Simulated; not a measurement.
Zinc-blende BaS (model structure) was calculated with PBE (plane waves, PAW).

Numerical settings: plane-wave cutoff 500 eV, 10×10×10 k mesh, Fermi–Dirac smearing 0.05 eV, scalar-relativistic PAW data made under PBE.

Cell (relaxed at this level):

```cif
data_BaS
_chemical_formula_sum 'Ba1 S1'
_space_group_name_H-M_alt 'P 1'
_space_group_IT_number 1
_cell_length_a 4.97611
_cell_length_b 4.97611
_cell_length_c 4.97611
_cell_angle_alpha 60.000
_cell_angle_beta 60.000
_cell_angle_gamma 60.000
loop_
_space_group_symop_operation_xyz
  'x, y, z'
loop_
_atom_site_label
_atom_site_type_symbol
_atom_site_fract_x
_atom_site_fract_y
_atom_site_fract_z
_atom_site_occupancy
Ba1 Ba 0.00000 0.00000 0.00000 1
S1 S 0.25000 0.25000 0.25000 1
```

Q: Estimate the band gap that the calculation returns.

A: 
- band gap: 2.75 eV (on the SCF k mesh)

Note: the relaxation could raise the start's symmetry but not lower it, so the cell can be a saddle point.

Spin–orbit coupling is not included.

A model structure was made by putting elements into a prototype or built by hand; it is no filed structure, need not be a known phase, and can be a saddle point held by its symmetry.
